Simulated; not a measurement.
TiSi2 (Fddd): the defect V_Ti

Level of theory: PBE, PAW (plane waves to 420 eV). Set-up: 48-site cell; 4×5×4 shifted k-points; start: the Ti site; no Hubbard U; energies good to tenths of an eV; the relaxation kept the symmetry of the starting site; flagged in the runs: a host that isn't quite at rest in this cell.

Neighbours after relaxation, in Å: of the emptied site: Si 2.44, Si 2.44, Si 2.44, Si 2.44.

Formation energies E_f are those of the neutral cell. Chemical conditions: Si-rich (Δμ(Ti) = -1.68 eV; only phases computed here count, gases as isolated molecules at 0 K); Ti-rich (Δμ(Ti) = -1.42 eV, bounded by TiSi (Pnma); only phases computed here count, gases as isolated molecules at 0 K). Reference phases: Ti: hcp Ti.

| charge | moment (μB) | largest move off a lattice site (Å) | E_f, Si-rich (eV) | E_f, Ti-rich (eV) |
|---|---|---|---|---|
| 0 | not spin-polarised | 0.13 | 2.19 | 2.45 |

Flagged in the runs: a host that isn't quite at rest in this cell.

All states together cost about 17 core-minutes (a rough figure).
